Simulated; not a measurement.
# H on the 1x1 (111) surface of fcc Au (the real clean face reconstructs), one in a 1x1 cell, started at the site 'hollow Au-Au-Au over Au at depth 4.8 Å'

Computed with PBE (plane waves to 420 eV, PAW).

Slab: 5 atoms, 7.2 Å thick at the start under the adsorbate (thin: gaps and levels are the slab's own); k 12x12x1, smearing 0.1 eV, dipole-corrected; 2 atoms held, the rest relaxed; held to the start's symmetry, so lower structures may exist; no spin, no spin-orbit, no U, no dispersion correction. At the end it is bonded to 3 Au. In PBE it is, or lies within 0.03 eV of, the lowest of the starts that converged.

The adsorption energy against ½ H2(g) comes out as 6.1 kcal/mol and the work function of the top face is 4.56 eV. The change of the work function comes out as -0.56 eV and the change of the step from the bottom to the top vacuum level, against the clean slab is -0.64 eV. The energy released by relaxation comes out as 0.030 eV and the height of the binding atom over the mean of the host atoms within 0.3 Å of the top one is 0.822 Å. The nearest host atoms of the binding atom comes out as Au at 1.89 Å, Au at 3.77 Å, Au at 5.78 Å. The largest move of a host atom is 0.17 Å and the cost is about 28 core-seconds (a rough figure).

A negative adsorption energy means that the adsorbate is more stable on the surface than in its reference.
